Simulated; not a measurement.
**A computed series for Mo: pressure series**

Base system: Mo in the bcc (W type) structure (space group Im-3m, No. 229).

```yaml
crystal:
  lattice:
    - [-1.58037, 1.58037, 1.58037]
    - [1.58037, -1.58037, 1.58037]
    - [1.58037, 1.58037, -1.58037]
  atoms:
    - { symbol: Mo, position: [0.00000, 0.00000, 0.00000] }
```

Cell and atoms are relaxed at each pressure.

Computed with PBE/PAW, no spin-orbit coupling.

Notes on the quantities. enthalpy: H = E + PV relative to the base's energy.

```json
[
 {"variant": "base", "enthalpy": "–", "shortest interatomic distance": "2.737 Å"},
 {"variant": "P = −2 GPa", "enthalpy": "?", "shortest interatomic distance": "?"},
 {"variant": "P = −1 GPa", "enthalpy": "-0.10 eV/atom", "shortest interatomic distance": "2.741 Å"},
 {"variant": "P = 3 GPa", "enthalpy": "+0.29 eV/atom", "shortest interatomic distance": "2.727 Å"},
 {"variant": "P = 7 GPa", "enthalpy": "+0.68 eV/atom", "shortest interatomic distance": "2.714 Å"},
 {"variant": "P = 15 GPa", "enthalpy": "+1.44 eV/atom", "shortest interatomic distance": "2.690 Å"},
 {"variant": "P = 30 GPa", "enthalpy": "+2.81 eV/atom", "shortest interatomic distance": "2.652 Å"},
 {"variant": "P = 50 GPa", "enthalpy": "+4.56 eV/atom", "shortest interatomic distance": "2.610 Å"},
 {"variant": "P = 75 GPa", "enthalpy": "+6.64 eV/atom", "shortest interatomic distance": "2.566 Å"},
 {"variant": "P = 100 GPa", "enthalpy": "+8.63 eV/atom", "shortest interatomic distance": "2.529 Å"}
]
```

Problem. Fill in the withheld entries from the trend.

Solution. 
- P = −2 GPa, enthalpy: -0.20 eV/atom
- P = −2 GPa, shortest interatomic distance: 2.744 Å

Each relaxation kept the symmetry of its starting cell; stability was not tested.
